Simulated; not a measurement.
# Response to strain in SrO

Start from SrO in the rock salt structure (space group Fm-3m, No. 225; a = 5.1224 Å). Axes: x, y, z lie along the cube axes.

Strains are applied to the cell and any free atomic positions relax; under biaxial strain the out-of-plane vector relaxes too.

Level of theory: PBEsol (PAW; 420 eV plane waves; no spin-orbit coupling).

Candidates:
(a) biaxial strain +0.42 %, plane normal [111], relaxed out of plane
(b) biaxial strain −2.50 %, plane normal [111], relaxed out of plane
(c) biaxial strain +2.08 %, plane normal [111], relaxed out of plane
(d) biaxial strain −1.25 %, plane normal [111], relaxed out of plane
(e) biaxial strain −0.42 %, plane normal [111], relaxed out of plane

**Question.** Order them by out-of-plane strain, lowest first.

**Answer.** (c) biaxial strain +2.08 %, plane normal [111], relaxed out of plane (-1.44 %), (a) biaxial strain +0.42 %, plane normal [111], relaxed out of plane (-0.29 %), (e) biaxial strain −0.42 %, plane normal [111], relaxed out of plane (+0.28 %), (d) biaxial strain −1.25 %, plane normal [111], relaxed out of plane (+0.85 %), (b) biaxial strain −2.50 %, plane normal [111], relaxed out of plane (+1.71 %)

Whether these cells are dynamically stable was not tested.
